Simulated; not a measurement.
The reference is SrTe in the rock salt structure (space group Fm-3m, No. 225; a = 6.607 Å). Axes: x, y, z lie along the cube axes.

Calculations: PBEsol (PAW; 420 eV plane waves; scalar-relativistic without spin-orbit coupling).

Base values:

Valley order: X along ⟨100⟩ 1.57 eV; Γ 2.82 eV

Perturbation: compressive biaxial strain of 3.23 % in the plane normal to [111], as in epitaxy on a mismatched substrate; the out-of-plane cell vector and the atoms relax.

Task: What does the calculation give for the valley order, in-plane stress, energy relative to the base and ratio −ε⊥/ε∥ after the change?

Result: The valley order (the lowest conduction-band minima on the path, energy above the VBM, named in the base's zone) becomes X along [010] 1.34 eV; Γ 2.50 eV (base: X along ⟨100⟩ 1.57 eV; Γ 2.82 eV); the mean in-plane stress (compression positive) is +2.0 GPa; the energy rises by 14 meV/atom; the ratio −ε⊥/ε∥ comes out as 0.92.

Spin-orbit coupling, missing from the scalar runs, can matter with Te. The levels and masses belong to the bands next to the band gap. No phonon test of stability was made.
